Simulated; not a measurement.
Output of an unnamed-code run (abridged):

```
WARN dft: RAYON_NUM_THREADS=1 ignored (pool sized by the plan → 1); use --threads N
Pseudopotentials: kind: paw
Pseudopotential: Co, paw, valence charge 17
Pseudopotential: F, paw, valence charge 7
Crystal: 6 atoms, lattice volume = 67.952 Å³
Basis set: ecut = 420.4159175005146 eV, 1323 PW (Γ)
Bands: 41, of which v1, the nominal top of the filled ones, is band 31 counted from 1 (30 counted from 0)
Symmetry: 4 space group operations
Space group: Cmm2 (ITA 35), of the structure as read, at distance tolerance 4.1e-5 Å
Magnetic group: BNS 35.165 (UNI 263), of the structure as read, at distance tolerance 4.1e-5 Å
k-points: 36 of 175 (time reversal used)
PAW frozen core: Co, regenerated for the run's functional, and the local potential with it
PAW frozen core: F, regenerated for the run's functional, and the local potential with it
Initial density: superposition of atomic densities (chi_scale 0.1, normalization cell, long waves kept (reshape's long-wave potential 0.02 eV rms))
Starting moments: Σ|m| = 6 μB on 2 of 6 sites
Initial wavefunctions: pseudopotential atomic-orbital guess
Eigensolver: davidson
Functional: x = slater, c = lda
SCF iter   1: F=—  HF=-13307.879862 eV  |F-HF|=—  |Δ(HF+E_count)|=         —  Δρ=4.13e-1 (↑1.34e-1 ↓4.13e-1)  dr2=1.26e2  dr2_m=2.19e1  M=1.207 μB ∫|m|=1.228 μB  β_m=0.30  ethr=3.10e-3  ⟨swp⟩=6.1  Hψ=11398  notcnv=0  defer=1
Mixer restart at iter 1: flushing history
all-band conjugate gradients solve this SCF's bands
preconditioner: auto → Kerker (q_TF=auto, 2.687 Å⁻¹)
spin=Collinear: Kerker preconditioning applied to the charge; magnetization (m = ρ↑ − ρ↓) channel mixes plain (no charge-response kernel on spin).
SCF iter   2: F=—  HF=-13300.253313 eV  |F-HF|=—  |Δ(HF+E_count)|=    7.63e0  Δρ=5.91e-2 (↑5.68e-2 ↓5.91e-2)  dr2=5.30e0  dr2_m=9.47e-1  M=5.451 μB ∫|m|=5.451 μB  β_m=0.30  ethr=3.10e-3  ⟨swp⟩=4.0  Hψ=7340  notcnv=0  defer=317
   [... lines left out ...]
SCF iter  47: F=—  HF=-13298.606346 eV  |F-HF|=—  |Δ(HF+E_count)|=  1.38e-10  Δρ=1.26e-6 (↑9.08e-8 ↓1.26e-6)  dr2=1.22e-9  dr2_m=2.69e-10  M=6.000 μB ∫|m|=6.021 μB  β_m=0.50  ethr=1.02e-12  ⟨swp⟩=1.6  Hψ=3218  notcnv=0  defer=196
SCF iter  48: F=—  HF=-13298.606346 eV  |F-HF|=—  |Δ(HF+E_count)|=         —  Δρ=1.58e-6 (↑7.37e-8 ↓1.58e-6)  dr2=1.62e-9  dr2_m=3.94e-10  M=6.000 μB ∫|m|=6.021 μB  β_m=0.50  ethr=1.02e-12  ⟨swp⟩=5.0  Hψ=8827  notcnv=0
Mixer restart at iter 48: flushing history
SCF iter  49: F=—  HF=-13298.606346 eV  |F-HF|=—  |Δ(HF+E_count)|=   2.59e-9  Δρ=9.93e-6 (↑3.71e-7 ↓9.93e-6)  dr2=5.17e-8  dr2_m=1.47e-8  M=6.000 μB ∫|m|=6.021 μB  β_m=0.31  ethr=1.02e-12  ⟨swp⟩=2.3  Hψ=4788  notcnv=0  recentre
SCF iter  50: F=-13298.606346 eV  HF=-13298.606346 eV  |F-HF|=7.67e-8  |Δ(HF+E_count)|=   2.13e-9  Δρ=1.09e-5 (↑6.58e-8 ↓1.09e-5)  dr2=8.61e-8  dr2_m=1.83e-8  M=6.000 μB ∫|m|=6.021 μB  ethr=1.02e-12  ⟨swp⟩=1.0  Hψ=8261  notcnv=0
SCF 1 converged in 50 iterations: F = -13298.606346 eV  dr2 = 8.61e-8
this state was not tested for a lower state beside it, because too few of the mixer's solves of this state at the end of the SCF gave a reading for the test …
SCF converged after 50 iterations
Magnetization: 6.0000 μB (34.0000 up, 28.0000 down)
Absolute magnetization: 6.0210 μB (∫|ρ↑−ρ↓|, with the PAW one-centre terms)
Spin contamination: 0.0092 ħ² per cell (⟨S²⟩ above its minimum at these occupations)
Per-site moments (μB) at R_I (Å): [(2.5166331132667126, 0.8205510261036807), (2.516303255862352, 0.8202917629812357), (0.15212869179687652, 0.8205510261036807), (0.15212869179687627, 0.8205510261036808), (0.15236595864387326, 0.8202917629812357), [...]
Free energy (F): -13298.606346 eV
Harris-Foulkes:  -13298.606346 eV  (|F-HF|=7.67e-8)
Internal energy: -13298.602623 eV  (E = F + TS)
E sigma→0 (E₀):  -13298.604484 eV
Entropy (-TS):   -0.003724 eV (-0.621 meV/atom)
Fermi energy:    7.588570 eV
--- Per-component energies (eV) ---
  E_band       = -960.871271
  E_kinetic    = 1699.501949
  E_local      = -9831.068224  (includes V_loc(G=0)·N_el)
  E_nonlocal   = 1247.766737
  E_hartree    = 3986.268793
  E_xc         = -614.783958
  E_vxc        = -796.840629  (∫ρ·V_xc dr)
  E_paw        = -3661.207241  (= ΣΔE_a)
  E_vpaw       = -1252.777722  (= ΣTr[D̂ρ^β])
  E_aug_tail   = 0.008858  (compensation charges beyond the density's cutoff)
  E_ewald      = -6126.379045
  E_core_change = 1.289508  (= ΣΔE_core)
  E_smearing   = -0.003724  (= −TS)
  E_closure    = 0.000000  (closes the sum)
  Σ components = -13298.606346   (vs F -13298.606346, Δ=0.00e0)
--- Forces (eV/Å), atoms counted from 1 ---
  atom   1  Co     0.00000000     0.00000000    -0.44901098
  atom   2  Co     0.00000000     0.00000000    -0.04107770
  atom   3  F     -0.01782202    -0.01782202     0.04297963
   [... lines left out ...]
--- Stress (GPa, compression-positive) ---
       -6.464800      -0.094480      -0.000000
       -0.094480      -6.464800       0.000000
       -0.000000       0.000000      -8.602669
  P = ⅓ Tr σ = -7.1774 GPa (-71.774 kbar)
  The stress holds the Pulay correction. Without it, at fixed plane waves, as pw.x and ABINIT print it: P = -8.2442 GPa
--- Band table (eV; the first three rows and the last of 72) ---
  k-point 0 ↑: bands = ["-88.3603", "-88.3560", "-52.3224", "-52.3160", "-51.9583", "-51.9549", "-51.8313", "-51.8276", "-16.9498", "-16.1389", "-16.1056", "-16.0971", "-1.1680", "-0.1633", "0.5355", "0.8234", "0.8477", "1.2956", "1.3613", "1.3744", [...]
  k-point 1 ↑: bands = ["-88.3602", "-88.3559", "-52.3223", "-52.3159", "-51.9580", "-51.9546", "-51.8335", "-51.8299", "-16.8820", "-16.1469", "-16.1046", "-16.0962", "-1.0257", "-0.1137", "0.6769", "0.7226", "0.7394", "1.0348", "1.5549", "1.5594", [...]
  k-point 2 ↑: bands = ["-88.3600", "-88.3557", "-52.3220", "-52.3156", "-51.9573", "-51.9539", "-51.8385", "-51.8350", "-16.7047", "-16.1888", "-16.1026", "-16.0942", "-0.6560", "-0.0184", "0.5488", "0.6973", "0.7105", "1.0796", "1.2082", "1.7239", [...]
  k-point 35 ↓: bands = ["-85.3077", "-85.3035", "-49.2040", "-49.1989", "-49.0566", "-49.0532", "-48.9786", "-48.9743", "-16.0551", "-16.0344", "-15.8609", "-15.8387", "-0.2154", "-0.1241", "0.5717", "0.5905", "1.5126", "1.6164", "1.8404", [...]
```

The structure:

```xyz
6
Lattice="4.6203 0.0000 0.0000 0.0000 4.6203 0.0000 0.0000 0.0000 3.1832" Properties=species:S:1:pos:R:3 pbc="T T T"
Co     0.0000     0.0000     0.0500
Co     2.3102     2.3102     1.5916
F      1.4061     1.4061     0.0000
F      3.2142     3.2142     0.0000
F      0.9040     3.7163     1.5916
F      3.7163     0.9040     1.5916
```
Moments meant for the start (each program seeds them in its own way; μB, in the order of the atoms Co Co F F F F): 3.0 3.0 0.0 0.0 0.0 0.0.

**Question.** What input produced this log?

**Answer.** Other spellings and defaults could give the same log, and not every line can be read from it. The input that was run (DFT, LDA (PW92), plane waves, default PAW files made with PBE):

Unnamed-code input:
```yaml
# CoF2
crystal:
  lattice:
    - [4.620302, 0.000000, 0.000000]
    - [0.000000, 4.620302, 0.000000]
    - [0.000000, 0.000000, 3.183164]
  atoms:
    - { symbol: Co, position: [0.000000, 0.000000, 0.015708], spin: 3.0 }
    - { symbol: Co, position: [0.500000, 0.500000, 0.500000], spin: 3.0 }
    - { symbol: F, position: [0.304340, 0.304340, 0.000000] }
    - { symbol: F, position: [0.695660, 0.695660, 0.000000] }
    - { symbol: F, position: [0.195660, 0.804340, 0.500000] }
    - { symbol: F, position: [0.804340, 0.195660, 0.500000] }
basis:
  ecutwfc: 30.9 Ry
kpoints:
  mp_grid: { grid: [5, 5, 7] }
hamiltonian:
  xc: lda
  pseudopotentials: { kind: paw }
magnetization:
  spin_polarized: true
scf:
  occupations: { method: fermi_dirac, width: 0.0007 Ry }
output:
  forces: true
  eigenvalues: true
  stress: true
```

The starting cell comes from a database of computed structures (which also holds hypothetical and non-ambient phases and stackings), without a prior relaxation at this level. Its lattice was rescaled by up to half a per cent. One atom was moved a little off its site on purpose. The magnetic order is the one reached from the typed start; others were not searched systematically. With a pressure of about -7 GPa the cell is away from its equilibrium volume at this level. The unnamed code's pressure includes its estimate of the finite-basis (Pulay) stress. Without the estimate this run gives -8.24 GPa.

The unnamed code is a first-principles code.
